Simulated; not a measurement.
Cubic perovskite RbZnF3 was calculated with r²SCAN (plane waves, PAW).

Settings: plane-wave cutoff 560 eV, 8×8×8 k mesh, Fermi–Dirac smearing 0.01 eV, scalar-relativistic PAW data made under PBE.

Cell (measured lattice):

RbZnF3 is taken in the cubic space group Pm-3m (No. 221), the cubic perovskite structure, Pearson symbol cP5. Conventional cell: a = b = c = 4.122 Å, α = β = γ = 90.00°. Rb on 1a has 12 F at 2.915 Å (cuboctahedral). Zn on 1b sees 6 F at 2.061 Å (octahedral). F on 3c sees 2 Zn at 2.061 Å and 4 Rb at 2.915 Å (octahedral). (Neighbours: up to the widest gap in distance over summed covalent radii, below 1.35, at either atom; cation-cation and far metal-metal contacts left out.)

**Question.** What does this level give for the band gap and smallest direct gap on the k points sampled?

**Answer.** 
- band gap = 4.62 eV
- smallest direct gap on the k points sampled = 6.13 eV

Note: cell and atoms aren't relaxed at this level (pressure -0.9 GPa).

Spin–orbit coupling is not included.

Computing time: about 21 core-seconds (a rough figure).
